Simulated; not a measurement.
N interstitial in hcp Ru. Level of theory: PBE, PAW (plane waves to 420 eV).

Input file:

Input:
```yaml
crystal:
  lattice:
    - [8.16386403, 0.0, 0.0]
    - [0.0, 9.42681818, 0.0]
    - [0.0, 0.0, 8.58596098]
  atoms:
    - { symbol: Ru, position: [0.0, 0.1622396519, 0.1277923543] }
    - { symbol: Ru, position: [0.0, 0.3320824384, 0.3771706719] }
    - { symbol: Ru, position: [0.1673936795, 0.082619933, 0.3754148283] }
    - { symbol: Ru, position: [0.1777481993, 0.4109805176, 0.1291620299] }
    - { symbol: Ru, position: [0.0, 0.1650339917, 0.6220362977] }
    - { symbol: Ru, position: [0.0, 0.3217167214, 0.8710135778] }
    - { symbol: Ru, position: [0.1663186167, 0.0838302851, 0.8752009686] }
    - { symbol: Ru, position: [0.1675067797, 0.4162277546, 0.6230687943] }
    - { symbol: Ru, position: [0.0, 0.6782832786, 0.1289864222] }
    - { symbol: Ru, position: [0.0, 0.8349660083, 0.3779637023] }
    - { symbol: Ru, position: [0.1675067797, 0.5837722454, 0.3769312057] }
    - { symbol: Ru, position: [0.1663186167, 0.9161697149, 0.1247990314] }
    - { symbol: Ru, position: [0.0, 0.6679175616, 0.6228293281] }
    - { symbol: Ru, position: [0.0, 0.8377603481, 0.8722076457] }
    - { symbol: Ru, position: [0.1777481993, 0.5890194824, 0.8708379701] }
    - { symbol: Ru, position: [0.1673936795, 0.917380067, 0.6245851717] }
    - { symbol: Ru, position: [0.3335113772, 0.1680348742, 0.1256560038] }
    - { symbol: Ru, position: [0.3345674952, 0.3325791738, 0.3779342461] }
    - { symbol: Ru, position: [0.5, 0.0830231804, 0.3747984677] }
    - { symbol: Ru, position: [0.5, 0.4156395899, 0.1253980346] }
    - { symbol: Ru, position: [0.3338146875, 0.1661566645, 0.6245915678] }
    - { symbol: Ru, position: [0.3376095216, 0.3310758683, 0.8724784495] }
    - { symbol: Ru, position: [0.5, 0.0838058043, 0.8752089358] }
    - { symbol: Ru, position: [0.5, 0.416803245, 0.6244602112] }
    - { symbol: Ru, position: [0.3376095216, 0.6689241317, 0.1275215505] }
    - { symbol: Ru, position: [0.3338146875, 0.8338433355, 0.3754084322] }
    - { symbol: Ru, position: [0.5, 0.583196755, 0.3755397888] }
    - { symbol: Ru, position: [0.5, 0.9161941957, 0.1247910642] }
    - { symbol: Ru, position: [0.3345674952, 0.6674208262, 0.6220657539] }
    - { symbol: Ru, position: [0.3335113772, 0.8319651258, 0.8743439962] }
    - { symbol: Ru, position: [0.5, 0.5843604101, 0.8746019654] }
    - { symbol: Ru, position: [0.5, 0.9169768196, 0.6252015323] }
    - { symbol: Ru, position: [0.6664886228, 0.1680348742, 0.1256560038] }
    - { symbol: Ru, position: [0.6654325048, 0.3325791738, 0.3779342461] }
    - { symbol: Ru, position: [0.8326063205, 0.082619933, 0.3754148283] }
    - { symbol: Ru, position: [0.8222518007, 0.4109805176, 0.1291620299] }
    - { symbol: Ru, position: [0.6661853125, 0.1661566645, 0.6245915678] }
    - { symbol: Ru, position: [0.6623904784, 0.3310758683, 0.8724784495] }
    - { symbol: Ru, position: [0.8336813833, 0.0838302851, 0.8752009686] }
    - { symbol: Ru, position: [0.8324932203, 0.4162277546, 0.6230687943] }
    - { symbol: Ru, position: [0.6623904784, 0.6689241317, 0.1275215505] }
    - { symbol: Ru, position: [0.6661853125, 0.8338433355, 0.3754084322] }
    - { symbol: Ru, position: [0.8324932203, 0.5837722454, 0.3769312057] }
    - { symbol: Ru, position: [0.8336813833, 0.9161697149, 0.1247990314] }
    - { symbol: Ru, position: [0.6654325048, 0.6674208262, 0.6220657539] }
    - { symbol: Ru, position: [0.6664886228, 0.8319651258, 0.8743439962] }
    - { symbol: Ru, position: [0.8222518007, 0.5890194824, 0.8708379701] }
    - { symbol: Ru, position: [0.8326063205, 0.917380067, 0.6245851717] }
    - { symbol: N, position: [0.0, 0.5, 0.0] }
  host:
    repeats: [3, 2, 2]
    atoms:
      - { symbol: Ru, position: [0.0, 0.3332248, 0.25] }
      - { symbol: Ru, position: [0.0, 0.6667752, 0.75] }
      - { symbol: Ru, position: [0.5, 0.1667752, 0.75] }
      - { symbol: Ru, position: [0.5, 0.8332248, 0.25] }
basis:
  ecutwfc: 420
  ecutrho_ratio: 4
  xc_grid: 2
kpoints:
  mp_grid: { grid: [4, 4, 4], shift: [0.5, 0.5, 0.5] }
hamiltonian:
  xc: pbe
  dispersion: none
  pseudopotentials: { paw: { folder: ./paw }, kind: paw }
scf:
  n_extra_bands: 87
  occupations: { method: fermi_dirac, width: 0.05 }
checkpoint:
  read: qp0m0.run
  write: qp0m0.mesh.run
  write_every: 1000
  write_wavefunctions: false
output:
  forces: true
  eigenvalues: true
  eigenstates:
    kpoints:
      - [0.0, 0.0, 0.0]
    e_range: [-1.0, 1.0]
    localisation: true
```

Log, shortened and rounded:

```
WARN dft: RAYON_NUM_THREADS=8 ignored (pool sized by the plan → 8); use --threads N
Pseudopotentials: kind: paw
Pseudopotential: Ru, paw, valence charge 16
Pseudopotential: N, paw, valence charge 5
Functional definition: PBE
Crystal: 49 atoms, lattice volume = 660.769 Å³
Basis set: ecut = 420 eV, 12969 PW (Γ), exchange–correlation on 120×128×120 points (8 copies of the dense FFT grid, shifted against one another)
Bands: 474, of which v1, the nominal top of the filled ones, is band 387 counted from 1 (386 counted from 0)
Symmetry: 4 space group operations
Space group: P2/m (ITA 10), of the structure as read, at distance tolerance 8.7e-5 Å
k-points: 16 of 64
Initial density: read from a saved state, or passed on in memory by an earlier SCF of this step, an earlier step, the calling program or the single point that …
Stability of the state it starts from, as read at its close in the unpolarized treatment …
Initial wavefunctions: pseudopotential atomic-orbital guess
Eigensolver: davidson
Functional: x = pbe(κ = 0.804, μ = 0.219515), c = pbe(β = 0.066725)
iter 1 solved again at ethr=5.72e-8 eV; its pass at ethr=3.10e-3 eV (dr2=4.42e-4 eV) is discarded
SCF iter   1: F=—  HF=-282561.307679 eV  |F-HF|=—  |Δ(HF+E_count)|=         —  Δρ=1.01e-6  dr2=1.22e-8  ethr=5.72e-8  ⟨swp⟩=3.0  Hψ=43068  notcnv=0
all-band conjugate gradients solve this SCF's bands
preconditioner: auto → Kerker (q_TF=auto, 2.801 Å⁻¹)
SCF iter   2: F=—  HF=-282561.307793 eV  |F-HF|=—  |Δ(HF+E_count)|=   1.14e-4  Δρ=5.34e-7  dr2=2.60e-9  ethr=1.58e-12  ⟨swp⟩=2.1  Hψ=34075  notcnv=0
SCF iter   3: F=-282561.307793 eV  HF=-282561.307793 eV  |F-HF|=8.73e-10  |Δ(HF+E_count)|=  3.49e-10  Δρ=2.93e-7  dr2=1.10e-9  ethr=1.00e-12  ⟨swp⟩=1.0  Hψ=15291  notcnv=0
SCF 1 converged in 3 iterations: F = -282561.307793 eV  dr2 = 1.10e-9
NSCF: frozen V_eff on 1 k-points
SCF converged after 3 iterations
Free energy (F): -282561.307793 eV
Harris-Foulkes:  -282561.307793 eV  (|F-HF|=8.73e-10)
Internal energy: -282560.956674 eV  (E = F + TS)
E sigma→0 (E₀):  -282561.132233 eV
Entropy (-TS):   -0.351118 eV (-7.166 meV/atom)
Fermi energy:    23.140443 eV
--- Per-component energies (eV) ---
  E_band       = -2804.930116
  E_kinetic    = 22223.501027
  E_local      = -61503.919662  (includes V_loc(G=0)·N_el)
  E_nonlocal   = 19835.249039
  E_hartree    = 20394.959878
  E_xc         = -8223.609189
  E_vxc        = -10400.332428  (∫ρ·V_xc dr)
  E_paw        = -168200.020984  (= ΣΔE_a)
  E_vpaw       = -13749.378652  (= ΣTr[D̂ρ^β])
  E_aug_tail   = 0.031388  (compensation charges beyond the density's cutoff)
  E_ewald      = -107087.148172
  E_smearing   = -0.351118  (= −TS)
  E_closure    = -0.000000  (closes the sum)
  Σ components = -282561.307793   (vs F -282561.307793, Δ=0.00e0)
  [band-id]    e_kinetic+e_local+e_nonlocal+2·e_hartree+e_vxc+e_vpaw+e_augmentation_tail = -2804.929530   (vs E_band -2804.930116, Δ=5.86e-4)
--- Forces (eV/Å), atoms counted from 1 ---
  atom   1  Ru    -0.00000000     0.00635931     0.00285909
  atom   2  Ru     0.00000000    -0.00001324    -0.00491992
  atom   3  Ru     0.00309007    -0.00258611     0.00726845
  atom   4  Ru     0.00035385    -0.00211855    -0.00099770
  atom   5  Ru     0.00000000    -0.00429601     0.01969003
  atom   6  Ru     0.00000000    -0.00432901     0.00848343
  atom   7  Ru     0.00057556     0.00633549    -0.00294313
  atom   8  Ru     0.00036793     0.00224365    -0.00467433
  atom   9  Ru    -0.00000000     0.00432901    -0.00848343
  atom  10  Ru    -0.00000000     0.00429601    -0.01969003
  atom  11  Ru     0.00036793    -0.00224365     0.00467433
  atom  12  Ru     0.00057556    -0.00633549     0.00294313
  atom  13  Ru    -0.00000000     0.00001324     0.00491992
  atom  14  Ru     0.00000000    -0.00635931    -0.00285909
  atom  15  Ru     0.00035385     0.00211855     0.00099770
  atom  16  Ru     0.00309007     0.00258611    -0.00726845
  atom  17  Ru     0.00043743     0.00791089     0.00106771
  atom  18  Ru     0.00283422     0.00058524    -0.01226165
  atom  19  Ru     0.00000000    -0.00462047    -0.00192254
  atom  20  Ru     0.00000000    -0.00618678    -0.00458227
  atom  21  Ru     0.00017648    -0.00548356    -0.00026433
  atom  22  Ru    -0.00403127    -0.00436345    -0.00541177
  atom  23  Ru     0.00000000    -0.00176430     0.00272248
  atom  24  Ru     0.00000000     0.00493578    -0.00763818
  atom  25  Ru    -0.00403127     0.00436345     0.00541177
  atom  26  Ru     0.00017648     0.00548356     0.00026433
  atom  27  Ru    -0.00000000    -0.00493578     0.00763818
  atom  28  Ru    -0.00000000     0.00176430    -0.00272248
  atom  29  Ru     0.00283422    -0.00058524     0.01226165
  atom  30  Ru     0.00043743    -0.00791089    -0.00106771
  atom  31  Ru    -0.00000000     0.00618678     0.00458227
  atom  32  Ru    -0.00000000     0.00462047     0.00192254
  atom  33  Ru    -0.00043743     0.00791089     0.00106771
  atom  34  Ru    -0.00283422     0.00058524    -0.01226165
  atom  35  Ru    -0.00309007    -0.00258611     0.00726845
  atom  36  Ru    -0.00035385    -0.00211855    -0.00099770
  atom  37  Ru    -0.00017648    -0.00548356    -0.00026433
  atom  38  Ru     0.00403127    -0.00436345    -0.00541177
  atom  39  Ru    -0.00057556     0.00633549    -0.00294313
  atom  40  Ru    -0.00036793     0.00224365    -0.00467433
  atom  41  Ru     0.00403127     0.00436345     0.00541177
  atom  42  Ru    -0.00017648     0.00548356     0.00026433
  atom  43  Ru    -0.00036793    -0.00224365     0.00467433
  atom  44  Ru    -0.00057556    -0.00633549     0.00294313
  atom  45  Ru    -0.00283422    -0.00058524     0.01226165
  atom  46  Ru    -0.00043743    -0.00791089    -0.00106771
  atom  47  Ru    -0.00035385     0.00211855     0.00099770
  atom  48  Ru    -0.00309007     0.00258611    -0.00726845
  atom  49  N     -0.00000000     0.00000000     0.00000000
  max |Σ_I F_I| component: 2.60e-18 eV/Å
--- Band table (eV; the first three rows and the last of 16) ---
  k-point 0: bands = [bands 376 to 397 of 474] ["22.5062", "22.5848", "22.7000", "22.7304", "22.8310", "22.9626", "23.0225", "23.0476", "23.1020", "23.1388", "23.2001", "23.2210", "23.2900", "23.3167", "23.3662", "23.4055", "23.4982", "23.5369", "23.6439", "23.7198", "23.7747", "23.7913"]
  k-point 1: bands = [bands 376 to 397 of 474] ["22.7596", "22.7896", "22.8399", "22.8506", "22.8943", "22.9354", "22.9645", "23.0059", "23.0459", "23.0694", "23.1060", "23.1291", "23.1649", "23.1894", "23.1948", "23.2557", "23.2813", "23.3393", "23.3786", "23.5243", "23.5526", "23.6038"]
  k-point 2: bands = [bands 376 to 397 of 474] ["22.7698", "22.7980", "22.8129", "22.8600", "22.8810", "22.9266", "22.9704", "22.9999", "23.0280", "23.0615", "23.0904", "23.1255", "23.1517", "23.1755", "23.2003", "23.2148", "23.3026", "23.3441", "23.4200", "23.5053", "23.5633", "23.5943"]
  k-point 15: bands = [bands 376 to 397 of 474] ["22.2779", "22.3108", "22.4577", "22.4939", "22.5158", "22.7207", "22.7297", "22.8577", "22.9189", "22.9747", "23.0688", "23.1629", "23.2269", "23.2443", "23.2787", "23.3619", "23.4006", "23.4905", "23.5781", "23.6349", "23.6891", "23.7023"]
```
